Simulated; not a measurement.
# NaCl under a change: uniaxial strain ε_zz = −2.00 %

Consider NaCl in the rock salt structure (space group Fm-3m, No. 225; a = 5.696 Å). Axes: x, y, z lie along the cube axes.

It is then changed as follows: the cell is compressed by 2.00 % along z with no lateral relaxation, atoms relaxed at fixed cell.

Calculations: PBE, no spin-orbit coupling. Γ-centred 10×10×10 mesh, Fermi–Dirac width 0.05 eV.

```json
[
 {"quantity": "volume per atom", "base": "23.09 Å³", "changed": "22.63 Å³", "shift": "-0.46 Å³"},
 {"quantity": "space group", "base": "Fm-3m (No. 225)", "changed": "I4/mmm (No. 139)", "shift": "–"},
 {"quantity": "shortest interatomic distance", "base": "2.848 Å", "changed": "2.791 Å", "shift": "-0.057 Å"},
 {"quantity": "energy relative to the base (free energy F)", "base": "0 meV/atom", "changed": "+1.5 meV/atom", "shift": "+1.5 meV/atom"},
 {"quantity": "pressure (mean of the normal stresses, compression positive)", "base": "0.00 GPa", "changed": "0.53 GPa", "shift": "+0.53 GPa"},
 {"quantity": "band gap", "base": "5.00 eV", "changed": "5.07 eV", "shift": "+0.07 eV"},
 {"quantity": "gap character", "base": "direct at Γ", "changed": "direct at Γ", "shift": "–"},
 {"quantity": "electron mass", "base": "0.40 mₑ (at Γ)", "changed": "0.40 mₑ (at Γ)", "shift": "–"},
 {"quantity": "valence-band top at Γ (three highest levels, from the VBM)", "base": "0.00, 0.00, 0.00 eV", "changed": "0.00, 0.00, -0.02 eV", "shift": "–"},
 {"quantity": "stress (xx, yy, zz, yz, xz, xy; compression positive)", "base": "–", "changed": "(0.25, 0.25, 1.09, 0.00, 0.00, 0.00) GPa", "shift": "–"}
]
```

Effective masses come from finite differences of ±0.01 Å⁻¹. Whether these cells are dynamically stable was not tested. k-point labels follow each cell's own Brillouin zone.
